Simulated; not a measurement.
```
CELL_PARAMETERS angstrom
      3.57021     0.00000     0.00000
      0.00000     3.57021     0.00000
      0.00000     0.00000    30.59854
ATOMIC_POSITIONS crystal
  B  0.00000 0.00000 0.04789
  As 0.50000 0.00000 0.08683
  B  0.50000 0.50000 0.12520
  As 0.00000 0.50000 0.16364
  B  0.00000 0.00000 0.20198
  As 0.50000 0.00000 0.24032
  B  0.50000 0.50000 0.27866
  As 0.00000 0.50000 0.31700
  B  0.00000 0.00000 0.35543
  As 0.50000 0.00000 0.39381
  B  0.50000 0.50000 0.43275
  As 0.00000 0.50000 0.46995
  In 0.00000 0.00000 0.53349
  N  0.50000 0.00000 0.57380
  In 0.50000 0.50000 0.61656
  N  0.00000 0.50000 0.65714
  In 0.00000 0.00000 0.69908
  N  0.50000 0.00000 0.74032
  In 0.50000 0.50000 0.78156
  N  0.00000 0.50000 0.82350
  In 0.00000 0.00000 0.86407
  N  0.50000 0.00000 0.90684
  In 0.50000 0.50000 0.94715
  As 0.00000 0.50000 0.01069
```

Calculation: PBE (plane waves to 420 eV, PAW). Spin–orbit coupling is left out; PBE gaps are too small against experiment. Its k-point mesh 9×9×1, Fermi–Dirac width 0.01 eV.

Q: This cell holds two materials in layers. Name them, and give its gap.

A: A (001) superlattice of 6 double layers of BAs and 6 of InN (both in the zinc blende type), in-plane lattice that of InN; the last plane of InN is replaced by that of BAs, so both interfaces are alike; the cell holds B6As7In6N5 (InN held in this type, which need not be the stable form).
strain of bulk BAs held on this lattice, in plane and along the normal: +4.98 %, then -2.41 %
PBE gap of the superlattice over the mesh and listed points off it: closed, bands overlapping by 0.3 eV, a closing that PBE's small gaps can cause
